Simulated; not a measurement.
Related cells compared by their work function (top / bottom face where they differ).

Cell A: a slab of Ag (fcc, Fm-3m) cut along (111), 9 atoms, hexagonal cell of 2.93 Å (7.4 Å²), symmetry P-3m1, 19.1 Å thick under 16 Å of vacuum, in-plane vectors held at the crystal's; planes from bottom to top: Ag × 9; all atoms within 0.5 Å of the crystal's sites, so no reconstruction; spin state with PBE: run without spin, k-point mesh 18×18×1.
```
CELL_PARAMETERS angstrom
      2.93298     0.00000     0.00000
      1.46649     2.54003     0.00000
      0.00000     0.00000    35.15812
ATOMIC_POSITIONS crystal
  Ag 0.33333 0.33333 0.22861
  Ag 0.66667 0.66667 0.29636
  Ag 0.00000 0.00000 0.36399
  Ag 0.33333 0.33333 0.43199
  Ag 0.66667 0.66667 0.50000
  Ag 0.00000 0.00000 0.56801
  Ag 0.33333 0.33333 0.63601
  Ag 0.66667 0.66667 0.70364
  Ag 0.00000 0.00000 0.77139
```

Cell B: a slab of Ag (fcc, Fm-3m) cut along (100), 11 atoms, square cell of 2.93 Å (8.6 Å²), symmetry P4/mmm, 20.7 Å thick under 16 Å of vacuum, in-plane vectors held at the crystal's; planes from bottom to top: Ag × 11; all atoms within 0.5 Å of the crystal's sites, so no reconstruction; spin state with PBE: run without spin, k-point mesh 16×16×1.
```
Ag
1.0
    2.93298     0.00000     0.00000
    0.00000     2.93298     0.00000
    0.00000     0.00000    36.73928
Ag
11
Direct
  0.00000   0.00000   0.21894
  0.50000   0.50000   0.27426
  0.00000   0.00000   0.33080
  0.50000   0.50000   0.38724
  0.00000   0.00000   0.44362
  0.50000   0.50000   0.50000
  0.00000   0.00000   0.55638
  0.50000   0.50000   0.61276
  0.00000   0.00000   0.66920
  0.50000   0.50000   0.72574
  0.00000   0.00000   0.78106
```

Cell C: a slab of Ag (fcc, Fm-3m) cut along (110), 13 atoms, rectangular cell of 4.15 × 2.93 Å (12.2 Å²), symmetry Pmmm, 17.4 Å thick under 16 Å of vacuum, in-plane vectors held at the crystal's; planes from bottom to top: Ag × 13; all atoms within 0.5 Å of the crystal's sites, so no reconstruction; spin state with PBE: run without spin, k-point mesh 11×16×1.
```xyz
13
Lattice="4.1479 0.0000 0.0000 0.0000 2.9330 0.0000 0.0000 0.0000 33.5979" Properties=species:S:1:pos:R:3 pbc="T T T"
Ag     0.0000     0.0000     8.0989
Ag     2.0739     1.4665     9.4364
Ag     0.0000     0.0000    10.9578
Ag     2.0739     1.4665    12.4063
Ag     0.0000     0.0000    13.8722
Ag     2.0739     1.4665    15.3360
Ag     0.0000     0.0000    16.7989
Ag     2.0739     1.4665    18.2618
Ag     0.0000     0.0000    19.7256
Ag     2.0739     1.4665    21.1916
Ag     0.0000     0.0000    22.6400
Ag     2.0739     1.4665    24.1615
Ag     0.0000     0.0000    25.4990
```

Computed with an electronic-structure code (plane waves, PAW), the program's default PAW set, cutoff 420 eV, 500 eV for r2SCAN. The structures are at rest with PBE, within the held lattices; other levels are single points on them. Neutral cells; Fermi-Dirac smearing of at most 0.10 eV in the solids, energies taken to zero width. The lattices are those relaxed with PBE, so at other levels the solids can be strained, which adds to the spread. Cells are local rest points, mostly with their start's symmetry. No correction for cell size. The runs are scalar-relativistic, without spin-orbit coupling. A dispersion term ran beside these levels; it doesn't touch the electrons. Vacuum level less Fermi level; the slabs are metallic.

Task: Give the work function (top / bottom face where they differ) (eV) at the level PBE, cell by cell.

Result: 
```tsv
cell	PBE
A	4.41
B	4.25
C	4.13
```

With PBE the top face's value is lowest for C and highest for A.

Task: And at the other levels?

Result: 
```tsv
cell	r2SCAN
A	4.36
B	4.20
C	4.06
```

With r2SCAN the top face's value is lowest for C and highest for A.

The program is a code for electronic structure.
